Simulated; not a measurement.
Take PbF2 in the fluorite structure (space group Fm-3m, No. 225; a = 5.921 Å) as the base.

Structures relaxed with r2SCAN (plane waves to 500 eV, PAW, no SOC).

Base:

Simulated powder pattern, Mo Kα, λ = 0.71073 Å (kinematic, ideal powder, no thermal factors, no anomalous dispersion; the 10 strongest lines at most, above 2 %, up to 2θ = 40°):

| 2θ (°) | I/Imax (%) | hkl |
|---|---|---|
| 11.93 | 100 | (111) |
| 13.79 | 34 | (200) |
| 19.55 | 62 | (220) |
| 22.96 | 57 | (311) |
| 24.00 | 12 | (222) |
| 27.78 | 11 | (400) |
| 30.33 | 26 | (331) |
| 31.14 | 18 | (420) |
| 34.20 | 23 | (422) |
| 36.34 | 20 | (333) |

The change: Ge takes the place of Pb on all its sites; the structure is relaxed again.

Q: Predict the new powder pattern.

A: 
Simulated powder pattern, Mo Kα, λ = 0.71073 Å (kinematic, ideal powder, no thermal factors, no anomalous dispersion; the 10 strongest lines at most, above 2 %, up to 2θ = 40°):

| 2θ (°) | d (Å) | I/Imax (%) | hkl |
|---|---|---|---|
| 12.91 | 3.162 | 100 | (111) |
| 14.91 | 2.739 | 11 | (200) |
| 21.15 | 1.936 | 90 | (220) |
| 24.85 | 1.651 | 51 | (311) |
| 25.98 | 1.581 | 4.6 | (222) |
| 30.08 | 1.369 | 14 | (400) |
| 32.86 | 1.257 | 21 | (331) |
| 33.74 | 1.225 | 7.2 | (420) |
| 37.07 | 1.118 | 26 | (422) |
| 39.41 | 1.054 | 15 | (511) |

The indices refer to each structure's own conventional cell; one index is shown for lines that coincide.

Whether these cells are dynamically stable was not tested. As relaxed here, GeF2 is a hypothetical phase, not in the database extracts checked.

The program is a code for electronic structure.
